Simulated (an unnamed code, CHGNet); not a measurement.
# Ta2N (P-31m, No. 162; cell taken from a computed entry): properties by level of theory

| level (code) | equilibrium lattice constant a (Å) | lattice parameter c (Å) |
|---|---|---|
| CHGNet 0.3.0 | ___ | 4.916 |
| CHGNet-r²SCAN | ___ | ___ |
| PBE (unnamed code) | 5.314 | ___ |
| r²SCAN (unnamed code) | ___ | 4.932 |

**Question.** Fill in the missing entries.

**Answer.** 
- CHGNet 0.3.0, equilibrium lattice constant a (Å): 5.335
- CHGNet-r²SCAN, equilibrium lattice constant a (Å): 5.263
- CHGNet-r²SCAN, lattice parameter c (Å): 5.010
- PBE (unnamed code), lattice parameter c (Å): 4.956
- r²SCAN (unnamed code), equilibrium lattice constant a (Å): 5.291

Caveats: the relaxation could not lower the start's symmetry, so the cell can be a saddle point above a distorted one (CHGNet 0.3.0, CHGNet-r²SCAN, PBE, r²SCAN). The unnamed code's density-functional and Hartree–Fock values are scalar-relativistic unless marked +SOC, with PAW data made under PBE.

The computed numbers hold no vibrational or temperature effects.
